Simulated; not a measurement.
Start of a relaxation of (Ni,Pt)Ge alloy cell NiPtGe2 (MnP type start), prepared with a machine-learned potential:

```
CELL_PARAMETERS angstrom
     -5.37809     3.81590     0.01517
      5.33392     3.74331     0.01284
      0.02277    -3.80296    -6.23684
ATOMIC_POSITIONS crystal
  Ge 0.69040 0.45909 0.40914
  Ge 0.19399 0.97428 0.41904
  Ge 0.80960 0.04091 0.59086
  Ge 0.30601 0.52571 0.58096
  Ge 0.71268 0.41443 0.90690
  Ge 0.22688 0.97253 0.90385
  Ge 0.78732 0.08557 0.09310
  Ge 0.27312 0.52747 0.09615
  Pt 0.48938 0.00141 0.25659
  Ni 0.02862 0.52571 0.28547
  Pt 0.01062 0.49859 0.74341
  Ni 0.47138 0.97429 0.71453
  Pt 0.76640 0.77142 0.77922
  Ni 0.28042 0.26864 0.76762
  Pt 0.73360 0.72858 0.22078
  Ni 0.21958 0.23136 0.23238
```

All values below come from r2SCAN (plane waves to 500 eV, PAW). Scalar-relativistic, without spin–orbit coupling; the runs are not spin-polarised. Its k-point mesh 6×6×6, Fermi–Dirac width 0.05 eV.

Held fixed: nothing of the cell; free forces relaxed under 0.03 eV/Å.

Q: What does it relax into, and how much energy is released?

A: The energy falls by 0.364 eV, and the end has space group P-1.

```
CELL_PARAMETERS angstrom
     -5.18761     3.73774     0.01537
      5.14157     3.66189    -0.01429
      0.03967    -3.69957    -6.45142
ATOMIC_POSITIONS crystal
  Ge 0.69285 0.46769 0.41261
  Ge 0.20465 0.97836 0.43215
  Ge 0.80715 0.03231 0.58739
  Ge 0.29535 0.52164 0.56785
  Ge 0.72071 0.42186 0.91528
  Ge 0.21784 0.97361 0.91825
  Ge 0.77929 0.07814 0.08472
  Ge 0.28216 0.52639 0.08175
  Pt 0.49025 0.00432 0.26303
  Ni 0.02384 0.51479 0.26503
  Pt 0.00975 0.49568 0.73697
  Ni 0.47616 0.98521 0.73497
  Pt 0.74835 0.75916 0.77438
  Ni 0.27487 0.26039 0.76226
  Pt 0.75165 0.74084 0.22562
  Ni 0.22513 0.23961 0.23774
```
